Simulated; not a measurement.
Start from CoBi in the CsCl type structure (space group Pm-3m, No. 221; a = 3.370 Å; ferromagnetic).

Structures relaxed with PBE (PAW, no spin-orbit coupling).

Base:

Simulated powder pattern, Cu Kα, λ = 1.54184 Å (kinematic, ideal powder, no thermal factors, no anomalous dispersion; the 14 strongest lines at most, above 2 %, up to 2θ = 90°):

| 2θ (°) | I/Imax (%) | hkl |
|---|---|---|
| 26.45 | 35 | (100) |
| 37.76 | 100 | (110) |
| 46.69 | 11 | (111) |
| 54.46 | 17 | (200) |
| 61.54 | 15 | (210) |
| 68.17 | 36 | (211) |
| 80.65 | 11 | (220) |
| 86.69 | 8.5 | (221) |

Modification: every Bi is replaced by H, then cell and atoms are relaxed.

Task: Predict the new powder pattern.

Result: 
Simulated powder pattern, Cu Kα, λ = 1.54184 Å (kinematic, ideal powder, no thermal factors, no anomalous dispersion; the 18 strongest lines at most, above 2 %, up to 2θ = 90°):

```tsv
2θ (°)	d (Å)	I/Imax (%)	hkl
37.37	2.406	100	(100)
53.88	1.702	71	(110)
67.40	1.389	21	(111)
79.69	1.203	9.9	(200)
```

The indices refer to each structure's own conventional cell; one index is shown for lines that coincide.

Magnetic state unchecked against other starts. A substituted structure can be a hypothetical phase: it was relaxed in the symmetry of its start and not tested for stability. CoBi in this structure type is a model phase that may not exist.
